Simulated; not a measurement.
Take InPd in the CsCl type structure (space group Pm-3m, No. 221; a = 3.2480 Å; relaxed with 0.1 eV smearing) as the base.

Structures relaxed with the program, PBEsol, PAW, cutoff 420 eV, no SOC.

Base:

Simulated powder pattern, Cu Kα, λ = 1.54184 Å (kinematic, ideal powder, no thermal factors, no anomalous dispersion; the 14 strongest lines at most, above 2 %, up to 2θ = 90°):

```csv
2θ (°),I/Imax (%),hkl
39.23,100,(110)
56.68,16,(200)
71.10,32,(211)
84.34,10,(220)
```

Perturbation: an isotropic linear strain of −2.00 %; the atoms relax in the strained cell.

Problem. Where do the lines fall after the change?

Solution. 
Simulated powder pattern, Cu Kα, λ = 1.54184 Å (kinematic, ideal powder, no thermal factors, no anomalous dispersion; the 14 strongest lines at most, above 2 %, up to 2θ = 90°):

```tsv
2θ (°)	d (Å)	I/Imax (%)	hkl
40.06	2.251	100	(110)
57.95	1.592	16	(200)
72.78	1.299	32	(211)
86.48	1.125	10	(220)
```

The indices refer to the base's conventional cell; one index is shown for lines that coincide.

No phonon test of stability was made. The final runs are not spin-polarised.
